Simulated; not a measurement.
**(Ru,Mo) alloys, hexagonal close-packed start, 16-atom cells**

Cells and atoms relaxed. Order is of the mixed sites (0 random, negative unlike neighbours favoured); cells of high symmetry are ordered arrangements. All started hexagonal close-packed and were first relaxed with a learned potential. That took cell (1) close to body-centred cubic and distorted cell (2) to an orthorhombic shape, before the final relaxation. The difference between (1) and (2) is thus not one of order alone. Enthalpies are against hexagonal close-packed Ru and against Mo that started hexagonal close-packed but relaxed to a distorted, orthorhombic structure (Cmcm) of lower energy. The stable form of Mo is body-centred cubic, so that mixing against the stable forms is less favourable than the table shows.

The numbers are results of r2SCAN (plane waves to 500 eV, PAW), not measurements. Spin–orbit coupling is left out; the runs are not spin-polarised.

```
site fractions          space group  order in the first shell  volume (Å³/atom)  mixing enthalpy (meV a site of the first mixed sublattice)
----------------------  -----------  ------------------------  ----------------  ----------------------------------------------------------
(1) Ru 0.500, Mo 0.500           P1                      0.00             14.61                                                        -118
(2) Ru 0.500, Mo 0.500         Pnma                     -0.33             14.64                                                        -133
(3) Ru 0.750, Mo 0.250           P1                     -0.06             14.01                                                        -108
(4) Ru 0.875, Mo 0.125           Cm                     -0.05             13.74                                                         -70
```
